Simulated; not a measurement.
Base system: CdTe in the zinc blende structure (space group F-43m, No. 216; a = 6.489 Å).

One thing is altered: Se takes the place of Te on all its sites; the structure is relaxed again.

Levels (PAW): PBEsol (420 eV, no spin-orbit coupling); r2SCAN (500 eV, scalar-relativistic without spin-orbit coupling).

The geometry is relaxed with PBEsol.

| Quantity | Value |
|---|---|
| PBEsol electron mass | 0.049 mₑ (at Γ) |
| PBEsol lowest conduction level above the VBM at special points | Γ 0.48 eV; L 2.29 eV; X 3.01 eV; U 3.61 eV |
| PBEsol gap character | direct at Γ |

Task: How does going to r2SCAN change the electron mass, lowest conduction level above the VBM at special points and gap character?

Result: The electron mass becomes 0.096 mₑ (at Γ) (PBEsol: 0.049 mₑ (at Γ)); the lowest conduction level above the VBM at special points goes from Γ 0.48 eV; L 2.29 eV; X 3.01 eV; U 3.61 eV to Γ 1.10 eV; L 2.88 eV; X 3.47 eV; U 4.11 eV; the gap character stays direct at Γ.

Single points use the geometry relaxed with PBEsol. Effective masses come from finite differences of ±0.01 Å⁻¹. No phonon test of stability was made.
